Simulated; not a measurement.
## Cubic perovskite CsCdF₃: bulk modulus B0 by level of theory

No measured value is used here.

| level (code) | value (GPa) | cell (Å³/atom) |
|---|---|---|
| LDA | (withheld) | 16.81 |
| PBEsol | 62.4 | 17.76 |
| PBEsol+SOC | 62.5 | 17.76 |
| B3LYP (VWN-RPA form) | (withheld) | 18.80 |
| HSE06 | 58.7 | 18.30 |
| PBE0 | 59.1 | 18.26 |

Problem. Some entries are withheld; supply them.

Solution. 
- LDA, value (GPa): 75.8
- B3LYP (VWN-RPA form), value (GPa): 56.3

LDA, PBEsol, PBEsol+SOC, B3LYP (VWN-RPA form), HSE06, PBE0: the relaxation could not lower the start's symmetry, so the cell can be a saddle point above a distorted one. Each level is taken at its own relaxed cell. Cutoffs and k meshes differ between the levels. The program's density-functional and Hartree–Fock values are scalar-relativistic unless marked +SOC, with PAW data made under PBE.
